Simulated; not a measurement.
An input (Kohn–Sham DFT with the r2SCAN functional, run with PAW and 500 eV plane waves, scalar-relativistic without spin-orbit coupling, earlier PAW set):

Input:
```yaml
crystal:
  lattice:
    - [0, 2.4999498601, 2.4999498601]
    - [2.4999498601, 0, 2.4999498601]
    - [2.4999498601, 2.4999498601, 0]
  atoms:
    - { symbol: N, position: [0.75, 0.75, 0.75] }
    - { symbol: In, position: [0, 0, 0] }
basis: { ecutwfc: 500, ecutrho_ratio: 4, xc_grid: 4, fft_grid_basis: typed }
kpoints: { mp_grid: { grid: [11, 11, 11] } }
hamiltonian:
  xc: r2scan
  dispersion: none
  pseudopotentials: { paw: { folder: ./paw }, kind: paw }
scf: { occupations: { method: fermi_dirac, width: 0.05 }, convergence: { dr2_threshold: 0.0000000002 } }
output: { forces: true, stress: true }
checkpoint: { write: state.ck, write_every: 1000 }
```

Task: Which symmetry and how many k-points will the program report, and about how many plane waves at Γ?

Result: Space group F-43m (ITA 216) with 24 operations, k-points 56 of 1331, and 821 plane waves at Γ.

No phonon test of stability was made. All final runs are without spin polarisation. The cell was made from GaN by this change: Ga → In. This is not the structure that InN has at room temperature and ambient pressure.
